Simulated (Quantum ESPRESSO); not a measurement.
## Parameter sweep on SiO₂ (P3_221, 9 atoms in the cell)

```xyz
9
Lattice="4.8531 0.0000 0.0000 -2.4266 4.2029 0.0000 0.0000 0.0000 5.3616" Properties=species:S:1:pos:R:3 pbc="T T T"
Si    -1.1376     1.9703     1.7872
Si     1.2890     2.2326     0.0000
Si     2.2752     0.0000     3.5744
O     -1.0734     3.0742     2.9372
O      0.3009     1.7362     1.1500
O      0.7725     3.5954     4.7244
O      3.1990     0.6075     2.4244
O      1.3532     1.1287     4.2116
O      2.7275     2.4667     0.6372
```

Base run A: PBE, GBRV 1.5 ultrasoft (PBE) pseudopotentials in Quantum ESPRESSO, self-consistent single point.

Its settings: ecutwfc = 40 Ry; ecutrho = 200 Ry; occupations = fixed; potentials = {Si: si_pbe_v1.uspp.F.UPF, O: o_pbe_v1.2.uspp.F.UPF}; K_POINTS = automatic 4 4 3 0 0 0; nbnd = 32; conv_thr = 1e-11 Ry; mixing_beta = 0.7.

The starting cell comes from a database of computed structures (which also holds hypothetical and non-ambient phases and stackings), without a prior relaxation at this level. Its lattice was rescaled by a random factor within 2.5 % of one. In the base run, with a pressure of about 15 GPa the cell is away from its equilibrium volume at this level.

Absolute energies have different zeros for different potentials, functionals, Hubbard and dispersion terms and are not compared across them.

Runs:
- B: pseudopotentials: {Si: si_pbe_v1.uspp.F.UPF, O: o_pbe_v1.2.uspp.F.UPF} → {Si: si_lda_v1.uspp.F.UPF, O: o_lda_v1.2.uspp.F.UPF} [LDA (PZ)]
- C: pseudopotentials: {Si: si_pbe_v1.uspp.F.UPF, O: o_pbe_v1.2.uspp.F.UPF} → {Si: si_pbesol_v1.uspp.F.UPF, O: o_pbesol_v1.2.uspp.F.UPF} [PBEsol]
- D: input_dft: default → rpbe [RPBE]
- E: input_dft: default → revpbe [revPBE]
- F: input_dft: default → blyp [BLYP]
- G: input_dft: default → wc [Wu-Cohen GGA]
- H: input_dft: default → pw91 [PW91]
- I: input_dft: default → vdw-df2 [vdW-DF2]
- J: input_dft: default → vdw-df-cx [vdW-DF-cx]
- K: input_dft: default → rvv10 [rVV10]

```
run  pressure (GPa)  largest force (eV/Å)  gap on the mesh (eV)
---  --------------  --------------------  --------------------
A             14.51                 0.773                 6.285
B              6.62                 0.442                 6.015
C             11.57                 0.681                 6.147
D             16.29                 0.779                 6.569
E             15.88                 0.773                 6.522
F             17.50                 0.851                   [?]
G             12.50                 0.729                 6.166
H             14.25                 0.755                 6.305
I               [?]                 0.991                 6.110
J             12.83                 0.832                 6.298
K             15.17                 0.953                 5.912
```

**Question.** What belongs in the gaps?

**Answer.** 
- F, gap on the mesh (eV): 6.345
- I, pressure (GPa): 17.76
